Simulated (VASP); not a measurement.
## HfS2: stress against strain

HfS2 (1T layered, P-3m1, 25.197 Å³/atom and stress up to 0.20 GPa in the relaxed cell, c along z) under an equal strain ε along x and y, with z held. PBE in VASP (plane waves, PAW), 480 eV, 10×10×6 Γ-centred mesh, Gaussian smearing 0.05 eV; ions are relaxed, or left where forces stay under 0.02 eV/Å, within the symmetry of each cell. Against the start cell, which lies near the measured one, the relaxed cell differs by 13.2 % in volume and 12.1 % in c; the values below rest on it. Stress is positive for a compressed cell.

Here s stands for strain and y for stress xx.

| strain (%) | stress xx (GPa) |
|---|---|
| -3.00 | ? |
| -1.50 | 2.11 |
| -0.50 | 0.54 |
| 0.00 | -0.20 |
| 0.50 | -0.91 |
| 1.00 | -1.59 |
| 1.50 | -2.24 |

**Question.** Using a straight line, estimate the missing y at s = -3.00 from the other rows, showing the fit.

**Answer.** Means: s 0.16667, y -0.382. About the means, the sum of products is -8.4583 and the sum of squares of s is 5.8333; the slope is their ratio. Least squares gives y = -0.140 - 1.4500·s. Residuals (row less fit): 0.075, -0.045, -0.060, -0.045, 0.000, 0.075; standard error 0.069 (degrees of freedom: 4). The slope gives the elastic constants C11 + C12 = 145 ± 3 GPa (± standard error of the fit, which holds the terms cut off). At the withheld row, y = -0.140 - 1.4500 × (-3.0) = 4.210 GPa. The calculation gives 4.74 GPa, 0.530 GPa above the prediction (7.6 % of the range of y in the table). The row lies outside the fitted rows, so this is an extrapolation. From the scatter of the fitted rows alone, a prediction at this place has a standard error of 0.117 GPa, so the miss is 4.5 times that.

A polynomial of degree 2 through the 11 other runs of the series gives 4.72 there, so most of the miss is curvature that the fit leaves out. For HfS2: without a dispersion term in the relaxation, distances and binding between the weakly bound layers, chains or molecules are unreliable, and so is what depends on them. Rows are the converged runs of the series near zero and its far end, less any whose ions stayed unrelaxed beside relaxed ones; series whose fitted rows scatter by over a few per cent of the range, as at a crossing or softening among them, aren't shown in this form. Most that stay on the fit to the last digits aren't either.
